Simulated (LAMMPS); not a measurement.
Impacts with the tilt varied (azimuth 22°, or 0° at normal incidence); first case: 14 independent impacts of a 750 eV C atom on a fresh (001) slab of C (diamond structure) at 300 K, 0° from the normal (azimuth 0°), each followed for 6.3 ps in a slab 55 Å deep.

Model: classical MD, pair style tersoff/zbl, file SiC.tersoff.zbl, run in LAMMPS.

| tilt (°) | sputter yield | vacant sites below 4 Å | mean depth of stopped ions | reflected |
|---|---|---|---|---|
| 0 | 0.14 ± 0.10 atoms/ion | 3.7 ± 0.5 | 23 ± 3 Å | 1 of 14 |
| 7 | 0.3 ± 0.2 atoms/ion | 3.8 ± 0.4 | 15 ± 2 Å | 0 of 12 |
| 45 | 1.7 ± 0.4 atoms/ion | 3.2 ± 0.4 | 15 ± 2 Å | 1 of 12 |
| 65 | 1.2 ± 0.4 atoms/ion | 2.2 ± 0.3 | 12 ± 3 Å | 2 of 12 |

Caution: no electronic stopping, which lengthens ranges.

Caution: depths under zero lie above the old surface, the extra atoms can include the ion, and sites are counted after a short relaxation.

Caution: the (001) face starts bulk-cut, without dimer rows.

The ± values are statistical; the model's systematic error is not in them.
